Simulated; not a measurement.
Worked example: self-consistent single point of LuIr2 (Fd-3m, 6 atoms in the cell) in the unnamed code.

Method: LDA (PW92), PAW files made with PBE (plane waves; the unnamed code).

```
LuIr2
1.0
    0.00000     3.68894     3.68894
    3.68894     0.00000     3.68894
    3.68894     3.68894     0.00000
Lu Ir
2 4
Direct
  0.75000   0.75000   0.75000
  0.50000   0.50000   0.50000
  0.12500   0.62500   0.12500
  0.12500   0.12500   0.12500
  0.62500   0.12500   0.12500
  0.12500   0.12500   0.62500
```

Reference input (self-consistent single point, DFT, PBEsol, plane waves, PAW files made with PBE): kpoints.mp_grid.grid = 6 6 6; hamiltonian.xc = pbesol; hamiltonian.pseudopotentials = {kind: paw} (the program's default PAW files); scf.occupations.method = fermi_dirac; scf.occupations.width = 0.136 eV. This run's input differs from it in these lines:

Unnamed-code input:
```diff
@@ -16,3 +16,3 @@
 hamiltonian:
-  xc: pbesol
+  xc: lda
   pseudopotentials:
```

Output, abridged:

```
SCF iter   1: F=—  HF=-75663.592249 eV  |F-HF|=—  |Δ(HF+E_count)|=         —  Δρ=2.09e-1  dr2=1.12e2  ethr=3.10e-3  ⟨swp⟩=5.0  Hψ=4728  notcnv=0
all-band conjugate gradients solve this SCF's bands
preconditioner: auto → Kerker (q_TF=auto, 2.803 Å⁻¹)
SCF iter   2: F=—  HF=-75654.122598 eV  |F-HF|=—  |Δ(HF+E_count)|=    9.47e0  Δρ=1.01e-1  dr2=2.87e1  ethr=3.10e-3  ⟨swp⟩=4.4  Hψ=3173  notcnv=0
   [... lines left out ...]
SCF iter   8: F=—  HF=-75650.077902 eV  |F-HF|=—  |Δ(HF+E_count)|=   2.92e-5  Δρ=1.82e-4  dr2=1.71e-5  ethr=2.28e-7  ⟨swp⟩=3.0  Hψ=2662  notcnv=0  defer=11
SCF iter   9: F=—  HF=-75650.077907 eV  |F-HF|=—  |Δ(HF+E_count)|=   4.26e-6  Δρ=7.71e-5  dr2=4.64e-6  ethr=1.45e-8  ⟨swp⟩=2.0  Hψ=1942  notcnv=0  defer=11
SCF iter  10: F=—  HF=-75650.077906 eV  |F-HF|=—  |Δ(HF+E_count)|=   9.21e-7  Δρ=1.16e-5  dr2=2.66e-7  ethr=3.93e-9  ⟨swp⟩=2.9  Hψ=2487  notcnv=0  defer=11
SCF iter  11: F=-75650.077906 eV  HF=-75650.077906 eV  |F-HF|=2.09e-8  |Δ(HF+E_count)|=   6.17e-8  Δρ=3.72e-6  dr2=1.40e-8  ethr=8.47e-11  ⟨swp⟩=14.3  Hψ=7807  notcnv=0
SCF 1 converged in 11 iterations: F = -75650.077906 eV  dr2 = 1.40e-8
Free energy (F): -75650.077906 eV
Internal energy: -75649.819420 eV  (E = F + TS)
E sigma→0 (E₀):  -75649.948663 eV
Entropy (-TS):   -0.258486 eV (-43.081 meV/atom)
Fermi energy:    22.088503 eV
--- Forces (eV/Å), atoms counted from 1 ---
  atom   1  Lu     0.00000000    -0.00000000    -0.00000000
   [... zero for the other atoms too ...]
--- Stress (GPa, compression-positive) ---
       -0.223076       0.000000       0.000000
        0.000000      -0.223076      -0.000000
        0.000000      -0.000000      -0.223076
  P = ⅓ Tr σ = -0.2231 GPa (-2.231 kbar)
  The stress holds the Pulay correction. Without it, at fixed plane waves, as pw.x and ABINIT print it: P = -0.2937 GPa
```

The run converged in 11 iterations. Against the reference run the pressure goes from 4.92 to -0.22 GPa.

The starting cell comes from a database of computed structures (which also holds hypothetical and non-ambient phases and stackings), without a prior relaxation at this level. Its lattice was rescaled by a random factor within 2.5 % of one. Spin polarisation is off. The unnamed code's pressure includes its estimate of the finite-basis (Pulay) stress.
